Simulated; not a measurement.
System: L1₂ (Cu3Au-type) Ni3Si. Method: LC-ωPBE (PAW).

The input as run:

Input:
```yaml
crystal:
  lattice:
    - [3.4449712087, 0.0, 0.0]
    - [0.0, 3.4449712087, 0.0]
    - [0.0, 0.0, 3.4449712087]
  atoms:
    - { symbol: Si, position: [0.0, 0.0, 0.0] }
    - { symbol: Ni, position: [0.0, 0.5, 0.5] }
    - { symbol: Ni, position: [0.5, 0.0, 0.5] }
    - { symbol: Ni, position: [0.5, 0.5, 0.0] }
basis:
  ecutwfc: 460
  ecutrho_ratio: 4
  xc_grid: 2
kpoints:
  mp_grid: { grid: [8, 8, 8] }
hamiltonian:
  xc: lc_wpbe
  dispersion: none
  pseudopotentials: { kind: paw }
scf:
  occupations: { method: fermi_dirac, width: 0.05 }
  convergence: { dr2_threshold: 0.0000000004 }
output:
  forces: true
  stress: true
  eigenvalues: true
```

The run printed, among other lines:

```
WARN output.stress: scf.exx.energy_threshold = 1e-6 eV is looser than the 4e-8 eV advised for a stress under a hybrid functional (1e-8 eV for each atom of the …
Crystal: 4 atoms, lattice volume = 40.884 Å³
Basis set: ecut = 460 eV, 925 PW (Γ), exchange–correlation on 50×50×50 points (8 copies of the dense FFT grid, shifted against one another)
Bands: 35, of which v1, the nominal top of the filled ones, is band 29 counted from 1 (28 counted from 0)
Symmetry: 48 space group operations
Space group: Pm-3m (ITA 221), of the structure as read, at distance tolerance 3.4e-5 Å
k-points: 35 of 512
SCF iter   1: F=—  HF=-18156.726931 eV  |F-HF|=—  |Δ(HF+E_count)|=         —  Δρ=3.50e-3  dr2=3.05e-3
SCF iter   2: F=—  HF=-18156.726620 eV  |F-HF|=—  |Δ(HF+E_count)|=   3.11e-4  Δρ=1.96e-3  dr2=1.49e-3
  ...
SCF 1 converged in 9 iterations: F = -18156.726339 eV  dr2 = 3.59e-11
Crystal: 4 atoms, lattice volume = 40.884 Å³
Initial density: handed on by an earlier stage of this run
  ...
SCF 4 converged in 5 iterations: F = -18156.773269 eV  dr2 = 1.65e-10
Crystal: 4 atoms, lattice volume = 40.884 Å³
SCF 5 converged in 5 iterations: F = -18156.780771 eV  dr2 = 1.25e-10
Crystal: 4 atoms, lattice volume = 40.884 Å³
SCF 6 converged in 6 iterations: F = -18156.799811 eV  dr2 = 5.37e-11
Crystal: 4 atoms, lattice volume = 40.884 Å³
SCF 7 converged in 6 iterations: F = -18156.817003 eV  dr2 = 1.42e-11
Crystal: 4 atoms, lattice volume = 40.884 Å³
Crystal: 4 atoms, lattice volume = 40.884 Å³
Crystal: 4 atoms, lattice volume = 40.884 Å³
SCF 10 converged in 2 iterations: F = -18156.821025 eV  dr2 = 3.44e-10
Crystal: 4 atoms, lattice volume = 40.884 Å³
Crystal: 4 atoms, lattice volume = 40.884 Å³
SCF iter   4: F=—  HF=-18156.825269 eV  |F-HF|=—  |Δ(HF+E_count)|=   1.91e-8  Δρ=6.84e-6  dr2=1.31e-8
SCF iter   5: F=—  HF=-18156.825269 eV  |F-HF|=—  |Δ(HF+E_count)|=  7.28e-11  Δρ=1.88e-6  dr2=9.12e-10
SCF 12 converged in 6 iterations: F = -18156.825269 eV  dr2 = 2.35e-11
Free energy (F): -18156.825269 eV
Internal energy: -18156.824867 eV  (E = F + TS)
E sigma→0 (E₀):  -18156.825068 eV
Fermi energy:    16.777477 eV
--- Forces (eV/Å), atoms counted from 1 ---
  atom   1  Si    -0.00000000     0.00000000     0.00000000
  atom   2  Ni     0.00000000    -0.00000000    -0.00000000
  atom   3  Ni     0.00000000    -0.00000000    -0.00000000
  atom   4  Ni     0.00000000    -0.00000000    -0.00000000
--- Stress (GPa, compression-positive) ---
       -6.715124       0.000000       0.000000
        0.000000      -6.715124       0.000000
       -0.000000       0.000000      -6.715124
  P = ⅓ Tr σ = -6.7151 GPa (-67.151 kbar)
```

The cell is one volume of an energy–volume scan, off the minimum.

The PAW data were made under PBE. LC-ωPBE has full exact exchange at long range, unscreened, which is meant for molecules and unsuited to metals such as this one.

Note: the run has no spin polarisation, so it can have missed a magnetic state. Note: the run warned that the count of filled bands differs between k points.

The program is a code for electronic structure.
